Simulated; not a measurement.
Band offset of MgSe/CdS (110) on MgSe by the potential line-up, from a (110) superlattice of 7 layers of MgSe and 7 of CdS (both in the zinc blende type), in-plane lattice that of MgSe; the cell holds Mg7Se7Cd7S7 (MgSe and CdS held in this type, which need not be the stable form). Offsets are the edge of CdS less that of MgSe.

Methods: PBE (plane waves to 420 eV, PAW); HSE06 (plane waves to 420 eV, PAW). Geometries and values that name no level are of the first. No spin–orbit coupling; PBE gaps are too small against experiment. Its k-point mesh 6×4×1, Fermi–Dirac width 0.01 eV. HSE06 ran on meshes of its own (5×4×5); its edges and gaps are taken over the mesh and over extra points off it, mostly where PBE has its edges.

```json
[
 {"quantity (eV)": "valence edge over the bulk's mean potential (HSE06)", "MgSe": "-0.403", "CdS": "0.216"},
 {"quantity (eV)": "conduction edge over the same (HSE06)", "MgSe": "3.103", "CdS": "2.172"}
]
```

In the superlattice the mean electrostatic potential energy in CdS lies -0.270 eV against that in MgSe (PBE).

Task: Work out the offsets and the type of alignment.

Result: Valence: 0.216 − (-0.403) + (-0.270) = +0.35 eV. Conduction: 2.172 − (3.103) + (-0.270) = -1.20 eV. The junction is type I (straddling).
